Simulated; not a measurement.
A structure of Bi-slab on MoSe2 (a run towards one local minimum of the spacing) (MoSe2 trigonal-prismatic (1H); with Se of the lower layer towards Bi of the upper; layers strained to one cell) off equilibrium:

```yaml
crystal:
  lattice:
    - [8.68410, 0.00000, 0.00000]
    - [-4.34205, 7.52065, 0.00000]
    - [0.00000, 0.00000, 33.64000]
  atoms:
    - { symbol: Se, position: [0.23810, 0.04762, 0.26754] }
    - { symbol: Se, position: [0.38095, 0.47619, 0.26754] }
    - { symbol: Se, position: [0.52381, 0.90476, 0.26754] }
    - { symbol: Se, position: [0.66667, 0.33333, 0.26754] }
    - { symbol: Se, position: [0.80952, 0.76190, 0.26754] }
    - { symbol: Se, position: [0.95238, 0.19048, 0.26754] }
    - { symbol: Se, position: [0.09524, 0.61905, 0.26754] }
    - { symbol: Mo, position: [0.19048, 0.23810, 0.31718] }
    - { symbol: Mo, position: [0.33333, 0.66667, 0.31718] }
    - { symbol: Mo, position: [0.47619, 0.09524, 0.31718] }
    - { symbol: Mo, position: [0.61905, 0.52381, 0.31718] }
    - { symbol: Mo, position: [0.76190, 0.95238, 0.31718] }
    - { symbol: Mo, position: [0.90476, 0.38095, 0.31718] }
    - { symbol: Mo, position: [0.04762, 0.80952, 0.31718] }
    - { symbol: Se, position: [0.23810, 0.04762, 0.36683] }
    - { symbol: Se, position: [0.38095, 0.47619, 0.36683] }
    - { symbol: Se, position: [0.52381, 0.90476, 0.36683] }
    - { symbol: Se, position: [0.66667, 0.33333, 0.36683] }
    - { symbol: Se, position: [0.80952, 0.76190, 0.36683] }
    - { symbol: Se, position: [0.95238, 0.19048, 0.36683] }
    - { symbol: Se, position: [0.09524, 0.61905, 0.36683] }
    - { symbol: Bi, position: [0.00000, 0.00000, 0.45303] }
    - { symbol: Bi, position: [0.00000, 0.50000, 0.45303] }
    - { symbol: Bi, position: [0.50000, 0.00000, 0.45303] }
    - { symbol: Bi, position: [0.50000, 0.50000, 0.45303] }
    - { symbol: Bi, position: [0.16667, 0.33333, 0.50059] }
    - { symbol: Bi, position: [0.16667, 0.83333, 0.50059] }
    - { symbol: Bi, position: [0.66667, 0.33333, 0.50059] }
    - { symbol: Bi, position: [0.66667, 0.83333, 0.50059] }
    - { symbol: Bi, position: [0.33333, 0.16667, 0.56897] }
    - { symbol: Bi, position: [0.33333, 0.66667, 0.56897] }
    - { symbol: Bi, position: [0.83333, 0.16667, 0.56897] }
    - { symbol: Bi, position: [0.83333, 0.66667, 0.56897] }
    - { symbol: Bi, position: [0.00000, 0.00000, 0.61653] }
    - { symbol: Bi, position: [0.00000, 0.50000, 0.61653] }
    - { symbol: Bi, position: [0.50000, 0.00000, 0.61653] }
    - { symbol: Bi, position: [0.50000, 0.50000, 0.61653] }
    - { symbol: Bi, position: [0.16667, 0.33333, 0.68490] }
    - { symbol: Bi, position: [0.16667, 0.83333, 0.68490] }
    - { symbol: Bi, position: [0.66667, 0.33333, 0.68490] }
    - { symbol: Bi, position: [0.66667, 0.83333, 0.68490] }
    - { symbol: Bi, position: [0.33333, 0.16667, 0.73246] }
    - { symbol: Bi, position: [0.33333, 0.66667, 0.73246] }
    - { symbol: Bi, position: [0.83333, 0.16667, 0.73246] }
    - { symbol: Bi, position: [0.83333, 0.66667, 0.73246] }
```

Computed with PBE+D3(BJ) (plane waves to 420 eV, PAW). Spin–orbit coupling is left out; the runs are not spin-polarised. Its k-point mesh 5×5×1, Fermi–Dirac width 0.05 eV. A dipole correction is on.

Q: What forces act on the atoms (eV/Å, in the order given)?

A: 
| atom | Fx | Fy | Fz |
|---|---|---|---|
| Se1 | -0.004 | 0.002 | -0.089 |
| Se2 | -0.008 | 0.004 | -0.086 |
| Se3 | 0.001 | -0.009 | -0.086 |
| Se4 | 0.000 | 0.000 | -0.100 |
| Se5 | 0.004 | 0.003 | -0.089 |
| Se6 | 0.001 | -0.005 | -0.089 |
| Se7 | 0.008 | 0.005 | -0.086 |
| Mo8 | -0.032 | -0.028 | -0.030 |
| Mo9 | 0.000 | 0.000 | -0.217 |
| Mo10 | 0.037 | -0.090 | -0.024 |
| Mo11 | -0.097 | 0.013 | -0.024 |
| Mo12 | 0.040 | -0.014 | -0.030 |
| Mo13 | 0.059 | 0.078 | -0.024 |
| Mo14 | -0.008 | 0.041 | -0.030 |
| Se15 | 0.081 | 0.008 | 0.157 |
| Se16 | -0.194 | -0.059 | -0.433 |
| Se17 | 0.148 | -0.139 | -0.433 |
| Se18 | 0.000 | 0.000 | 0.279 |
| Se19 | -0.034 | -0.074 | 0.157 |
| Se20 | -0.048 | 0.066 | 0.157 |
| Se21 | 0.046 | 0.198 | -0.433 |
| Bi22 | 0.000 | 0.000 | -0.678 |
| Bi23 | -0.107 | -0.218 | -0.331 |
| Bi24 | -0.136 | 0.202 | -0.331 |
| Bi25 | 0.242 | 0.017 | -0.331 |
| Bi26 | 0.037 | -0.021 | 0.456 |
| Bi27 | -0.036 | -0.022 | 0.456 |
| Bi28 | 0.000 | 0.000 | 0.667 |
| Bi29 | -0.001 | 0.043 | 0.456 |
| Bi30 | 0.019 | 0.025 | -0.487 |
| Bi31 | 0.000 | 0.000 | -0.453 |
| Bi32 | -0.031 | 0.004 | -0.487 |
| Bi33 | 0.012 | -0.029 | -0.487 |
| Bi34 | 0.000 | 0.000 | 0.458 |
| Bi35 | -0.003 | 0.006 | 0.435 |
| Bi36 | 0.007 | -0.001 | 0.435 |
| Bi37 | -0.004 | -0.006 | 0.435 |
| Bi38 | 0.002 | -0.014 | -0.510 |
| Bi39 | -0.013 | 0.005 | -0.510 |
| Bi40 | 0.000 | 0.000 | -0.502 |
| Bi41 | 0.011 | 0.008 | -0.510 |
| Bi42 | 0.002 | 0.003 | 0.844 |
| Bi43 | 0.000 | 0.000 | 0.843 |
| Bi44 | -0.004 | 0.001 | 0.844 |
| Bi45 | 0.001 | -0.004 | 0.844 |
